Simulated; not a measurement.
SiC (zinc blende, 3C), cut as [100] wire, round, centred on atom, 0.52 nm across, surface passivated with hydrogen (Si5C4H12 per period); geometry relaxed with PBE. The relaxation kept the symmetry of its start, so a lower minimum of less symmetry isn't excluded. The period along the axis is held at the bulk value. With PBE the gap on the k-mesh of the run is 5.05 eV. k-points: Γ-centred 1×1×6 mesh; occupations: Fermi-Dirac, 0.020 eV; spin polarisation not allowed. No spin-orbit coupling.

Task: What gap does HSE06 give on the same geometry and mesh?

Result: 6.18 eV, wider by 1.13 eV.
